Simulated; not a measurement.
The reference is MgS in the rock salt structure (space group Fm-3m, No. 225; a = 5.2296 Å).

Structures relaxed with PBE, no SOC, earlier PAW set.

Base:

Simulated powder pattern, Co Kα, λ = 1.79026 Å (kinematic, ideal powder, no thermal factors, no anomalous dispersion; the 14 strongest lines at most, above 2 %, up to 2θ = 90°):

```tsv
2θ (°)	I/Imax (%)	hkl
34.49	3.7	(111)
40.04	100	(200)
57.91	64	(220)
72.73	21	(222)
86.42	10	(400)
```

The change: cell and atoms relaxed at a pressure of 5 GPa.

After the change:

Simulated powder pattern, Co Kα, λ = 1.79026 Å (kinematic, ideal powder, no thermal factors, no anomalous dispersion; the 14 strongest lines at most, above 2 %, up to 2θ = 90°):

```json
[
 {"2θ (°)": "35.21", "I/Imax (%)": "3.7", "hkl": "(111)"},
 {"2θ (°)": "40.88", "I/Imax (%)": "100", "hkl": "(200)"},
 {"2θ (°)": "59.19", "I/Imax (%)": "64", "hkl": "(220)"},
 {"2θ (°)": "74.44", "I/Imax (%)": "21", "hkl": "(222)"},
 {"2θ (°)": "88.61", "I/Imax (%)": "11", "hkl": "(400)"}
]
```

The indices refer to the base's conventional cell; one index is shown for lines that coincide.

Load acts through the strain it causes; cell and atoms are relaxed under it. Whether these cells are dynamically stable was not tested. No other phases were tried under pressure.
